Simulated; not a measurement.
Consider TiB2 (space group P6/mmm, No. 191; a = 3.017 Å, c = 3.185 Å).

The change: every lattice vector is shortened by 2.33 %, atoms relaxed at fixed cell.

Levels (PAW): PBEsol (420 eV, no SOC); r2SCAN (500 eV, scalar-relativistic without spin-orbit coupling).

The geometry is relaxed with PBEsol.

- PBEsol pressure: 21.7 GPa

With r2SCAN at the same geometry, the pressure rises by 5.0 GPa to 26.7 GPa.

Single points use the geometry relaxed with PBEsol. Their cutoffs differ, which shifts pressures a little. TiB2 is metallic at both levels, and both use a 13 × 13 × 10 k-mesh. The cells carry an imposed strain or load. Stability against distortions was not tested. The final runs are not spin-polarised.
